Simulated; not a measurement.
(CsGeBr3)1/(CsCaBr3)5 cubic perovskite (001) superlattice on CsGeBr3 (CsGeBr3 and CsCaBr3 held in this type, which need not be the stable form; untilted and non-polar, as the cell's symmetry holds it, where a distortion can lie lower), space group P4/mmm.

```yaml
crystal:
  lattice:
    - [5.60949, 0.00000, 0.00000]
    - [0.00000, 5.60949, 0.00000]
    - [0.00000, 0.00000, 34.84745]
  atoms:
    - { symbol: Cs, position: [0.00000, 0.00000, 0.99967] }
    - { symbol: Br, position: [0.50000, 0.50000, 0.99911] }
    - { symbol: Ge, position: [0.50000, 0.50000, 0.07990] }
    - { symbol: Br, position: [0.50000, 0.00000, 0.07990] }
    - { symbol: Br, position: [0.00000, 0.50000, 0.07990] }
    - { symbol: Cs, position: [0.00000, 0.00000, 0.16012] }
    - { symbol: Br, position: [0.50000, 0.50000, 0.16068] }
    - { symbol: Ca, position: [0.50000, 0.50000, 0.24513] }
    - { symbol: Br, position: [0.50000, 0.00000, 0.24481] }
    - { symbol: Br, position: [0.00000, 0.50000, 0.24481] }
    - { symbol: Cs, position: [0.00000, 0.00000, 0.32823] }
    - { symbol: Br, position: [0.50000, 0.50000, 0.32868] }
    - { symbol: Ca, position: [0.50000, 0.50000, 0.41247] }
    - { symbol: Br, position: [0.50000, 0.00000, 0.41243] }
    - { symbol: Br, position: [0.00000, 0.50000, 0.41243] }
    - { symbol: Cs, position: [0.00000, 0.00000, 0.49606] }
    - { symbol: Br, position: [0.50000, 0.50000, 0.49616] }
    - { symbol: Ca, position: [0.50000, 0.50000, 0.57990] }
    - { symbol: Br, position: [0.50000, 0.00000, 0.57990] }
    - { symbol: Br, position: [0.00000, 0.50000, 0.57990] }
    - { symbol: Cs, position: [0.00000, 0.00000, 0.66373] }
    - { symbol: Br, position: [0.50000, 0.50000, 0.66363] }
    - { symbol: Ca, position: [0.50000, 0.50000, 0.74733] }
    - { symbol: Br, position: [0.50000, 0.00000, 0.74737] }
    - { symbol: Br, position: [0.00000, 0.50000, 0.74737] }
    - { symbol: Cs, position: [0.00000, 0.00000, 0.83157] }
    - { symbol: Br, position: [0.50000, 0.50000, 0.83111] }
    - { symbol: Ca, position: [0.50000, 0.50000, 0.91466] }
    - { symbol: Br, position: [0.50000, 0.00000, 0.91499] }
    - { symbol: Br, position: [0.00000, 0.50000, 0.91499] }
```

Calculation: PBE (plane waves to 420 eV, PAW). No spin–orbit coupling; PBE gaps are too small against experiment. Its k-point mesh 4×4×1, Fermi–Dirac width 0.01 eV.

Question: List the levels next to the gap at Γ of this cell's own (folded) zone, from the top of the valence band (the table ends after a fixed count of bands, which can cut a degenerate set).

Answer: 
| band | E − E_v (eV) |
|---|---|
| v4 | -1.512 |
| v3 | -1.501 |
| v2 | -1.469 |
| v1 | -1.469 |
| c1 | 3.225 |
| c2 | 3.350 |
| c3 | 3.520 |
| c4 | 3.540 |
